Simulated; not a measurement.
We consider WS2 (R3m, No. 160, 3 atoms in the cell; start mp-9813; a measured phase of this formula has another space group), described by HSE06 (PAW).

Run with plane-wave cutoff 460 eV, 10×10×10 k mesh, Fermi–Dirac smearing 0.01 eV, no spin polarisation, scalar-relativistic PAW data made under PBE.

Cell (relaxed with PBEsol):

```cif
data_S6W3
_chemical_formula_sum 'W3 S6'
_space_group_name_H-M_alt 'R3m :H'
_space_group_IT_number 160
_space_group_name_Hall 'R 3 -2"'
_cell_length_a 3.14742
_cell_length_b 3.14742
_cell_length_c 19.13040
_cell_angle_alpha 90.000
_cell_angle_beta 90.000
_cell_angle_gamma 120.000
loop_
_atom_site_label
_atom_site_type_symbol
_atom_site_symmetry_multiplicity
_atom_site_Wyckoff_symbol
_atom_site_fract_x
_atom_site_fract_y
_atom_site_fract_z
_atom_site_occupancy
W1 W 3 a 0.00000 0.00000 0.99933 1
S1 S 3 a 0.00000 0.00000 0.58408 1
S2 S 3 a 0.00000 0.00000 0.74789 1
```
(The calculation used a cell of 3 atoms; values per cell refer to that cell.)

**Question.** Predict the band gap and direct gap at Γ.

**Answer.** 
- band gap = 1.74 eV
- direct gap at Γ = 4.31 eV

Note: cell and atoms aren't relaxed at this level (largest force component 0.18 eV/Å, pressure 0.7 GPa); the cell has widely spaced layers and the level no dispersion term, so their spacing and the moduli can rest on weak binding.

Spin–orbit coupling is not included.

Computed values are for the static lattice.

The result took about 7 core-minutes (a rough figure).

A start named mp-… is a Materials Project structure, which need not be a measured phase.

The program is an electronic-structure code.
